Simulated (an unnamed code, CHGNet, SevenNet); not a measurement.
**YOF (P4/nmm, No. 129; start mp-10219): properties by level of theory**

```tsv
level (code)	equilibrium lattice constant a (Å)	lattice parameter c (Å)
CHGNet 0.3.0 (CHGNet)	3.873	5.522
SevenNet-l3i5 (SevenNet)	3.876	5.518
PBEsol (unnamed code)	[?]	[?]
```

Some entries are withheld; supply them.


- PBEsol (unnamed code), equilibrium lattice constant a (Å): 3.811
- PBEsol (unnamed code), lattice parameter c (Å): 5.422

Caveats: the relaxation could not lower the start's symmetry, so the cell can be a saddle point above a distorted one (CHGNet 0.3.0, SevenNet-l3i5, PBEsol). The unnamed code's density-functional and Hartree–Fock values are scalar-relativistic unless marked +SOC, with PAW data made under PBE.

The computed numbers hold no vibrational or temperature effects.

A start named mp-… is a Materials Project structure, which can be a computed phase never made.
